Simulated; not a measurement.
## Response to strain in HfB2

Start from HfB2 (space group P6/mmm, No. 191; a = 3.146 Å, c = 3.486 Å; relaxed with 0.1 eV smearing). Axes: x lies along a and z along c of the hexagonal cell.

Strains are applied to the cell and any free atomic positions relax.

The values are results of plane-wave PAW DFT at the PBE level (unnamed code 420 eV), spin-orbit coupling left out, not measurements.

Candidates:
(a) tensor shear ε_xz = +1.14 %
(b) tensor shear ε_xz = +0.57 %
(c) tensor shear ε_xz = +1.71 %
(d) tensor shear ε_xz = +0.86 %

Notes on the quantities. energy relative to the base: free energy F.

Q: Order them by energy relative to the base, highest first.

A: (c) tensor shear ε_xz = +1.71 % (+9.4 meV/atom), (a) tensor shear ε_xz = +1.14 % (+4.2 meV/atom), (d) tensor shear ε_xz = +0.86 % (+2.4 meV/atom), (b) tensor shear ε_xz = +0.57 % (+1.0 meV/atom)

Whether these cells are dynamically stable was not tested. The final runs are not spin-polarised.
